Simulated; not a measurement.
LiCl (rock salt), cell Li32Cl32, at 100 K and a fixed volume of 16.97 Å³/atom (total pressure 0.9 GPa in the classical run, on this k-sampling). Method: PBE (plane waves, PAW). k-points: Γ only. The nuclei were sampled twice by Langevin dynamics: as classical particles (4.8 ps), and as quantum particles by path-integral MD with a ring of 8 beads (1.3 ps). The classical run's thermal shifts were scaled from its mean of 98 K to the target. k_BT = 8.6 meV.

With classical nuclei:

```
Quantity                                                                    Result
--------------------------------------------------------------------  ------------
kinetic energy of the nuclei (meV/atom)                                         13
potential energy above the static lattice (meV/atom)                            12
pressure above the static lattice's (GPa)                                     0.49
U_iso of Cl (mean-square displacement along one axis)                    0.0037 Å²
U_iso of Li (mean-square displacement along one axis)                    0.0085 Å²
Cl-Li bond: mean and spread (Å)                                       2.574, 0.104
shift of the gap at the cell's Γ point from the static lattice (meV)          -100
```

Task: What do these quantities become with quantum nuclei?

Result: 
```json
{
 "kinetic energy of the nuclei (meV/atom)": "21",
 "potential energy above the static lattice (meV/atom)": "20",
 "pressure above the static lattice's (GPa)": "0.74 ± 0.01",
 "U_iso of Cl (mean-square displacement along one axis)": "0.0046 Å²",
 "U_iso of Li (mean-square displacement along one axis)": "0.013 Å²",
 "Cl-Li bond: mean and spread (Å)": "2.577, 0.126",
 "shift of the gap at the cell's Γ point from the static lattice (meV)": "-200"
}
```
